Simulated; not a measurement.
## CsSnBr3: response to strain

Consider CsSnBr3 in the cubic perovskite structure (space group Pm-3m, No. 221).

```yaml
crystal:
  lattice:
    - [5.76450, 0.00000, 0.00000]
    - [0.00000, 5.76450, 0.00000]
    - [0.00000, 0.00000, 5.76450]
  atoms:
    - { symbol: Cs, position: [0.00000, 0.00000, 0.00000] }
    - { symbol: Sn, position: [0.50000, 0.50000, 0.50000] }
    - { symbol: Br, position: [0.00000, 0.50000, 0.50000] }
    - { symbol: Br, position: [0.50000, 0.50000, 0.00000] }
    - { symbol: Br, position: [0.50000, 0.00000, 0.50000] }
```

Cartesian axes are those of the cell as printed.

Strains are applied to the cell and any free atomic positions relax; under biaxial strain the out-of-plane vector relaxes too; under stress the whole cell relaxes.

The values are results of an electronic-structure code, PBEsol, PAW, cutoff 420 eV, scalar-relativistic without spin-orbit coupling, not measurements.

Notes on the quantities. energy relative to the base: free energy F; pressure: mean of the normal stresses, compression positive.

```tsv
variant	band gap	gap character	energy relative to the base	volume per atom	pressure
base	0.22 eV	–	0 meV/atom	38.31 Å³	0.00 GPa
biaxial strain −0.86 %, plane normal [001], relaxed out of plane	0.08 eV	direct at A	+1.0 meV/atom	37.74 Å³	0.34 GPa
biaxial strain +3.34 %, plane normal [110], relaxed out of plane	0.28 eV	direct at T	+8.7 meV/atom	39.69 Å³	-0.69 GPa
uniaxial strain ε_xx = +0.45 %	0.22 eV	direct at A	+0.1 meV/atom	38.48 Å³	-0.10 GPa
uniaxial strain ε_yy = +1.66 %	0.23 eV	direct at A	+1.6 meV/atom	38.95 Å³	-0.34 GPa
uniaxial strain ε_zz = +4.30 %	0.25 eV	direct at A	+9.8 meV/atom	39.96 Å³	-0.77 GPa
tensor shear ε_yz = −2.25 %	0.15 eV	direct at T	+1.2 meV/atom	38.29 Å³	0.01 GPa
uniaxial stress, 2 GPa tension along x	0.16 eV	direct at A	+14 meV/atom	39.86 Å³	–
uniaxial stress, 2 GPa compression along x	zero	–	+7.5 meV/atom	37.33 Å³	–
```

A case with no gap was solved on a k-mesh chosen for an insulator, which is coarse for it. Beyond what the load breaks, stability against distortions was not tested. All final runs are without spin polarisation. Many cubic perovskites are stable only at high temperature; tilts and polar distortions were not tested. The zero or small gap of CsSnBr3 can change with the level of theory. Labels are those of the standard path for the cell's own space group.
